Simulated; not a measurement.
Functionals compared on SiH3 on the (0001) surface of wurtzite GaN (2x2 N adatom at H3; a constructed slab, bottom: 3 H on 4 bottom sites), one in a cell of 36 Å², started at the site 'top N', in the program (plane waves, PAW). The structure was relaxed with PBE; the other rows are single points on it, each with its references at the same level. Cutoff 420 eV (500 eV for r2SCAN). The points keep PBE's geometry, so the relaxation of a polaron and the settling of charge on one site are left out.

Host crystal: wurtzite GaN, with a band gap (PBE, scalar-relativistic without spin-orbit coupling).

Model: 48-atom slab, 13.4 Å thick at the start with caps and adatoms under the adsorbate (thin: gaps and levels are the slab's own), 4x4x1 mesh, Fermi-Dirac 0.01 eV, dipole correction, 23 atoms held, the rest relaxed; no symmetry held; spin-polarised, no spin-orbit, no U, no dispersion correction. The slab shows no gap over 0.04 eV on its mesh. The starting moment vanished. At the end it is bonded to N. In PBE it is, or lies within 0.03 eV of, the lowest of the starts that converged. These notes are the PBE run's. r2SCAN: The program's check for a lower electronic state was not made. Adsorption energies are against SiH4(g) − ½ H2(g). A negative adsorption energy means that the adsorbate is more stable on the surface than in its reference.

| functional | adsorption energy (eV) |
|---|---|
| PBE | -1.75 |
| RPBE | ___ |
| r2SCAN | -1.88 |

Problem. What belongs in the gaps?

Solution. 
- RPBE, adsorption energy (eV): -1.55

The program is a code for electronic structure.
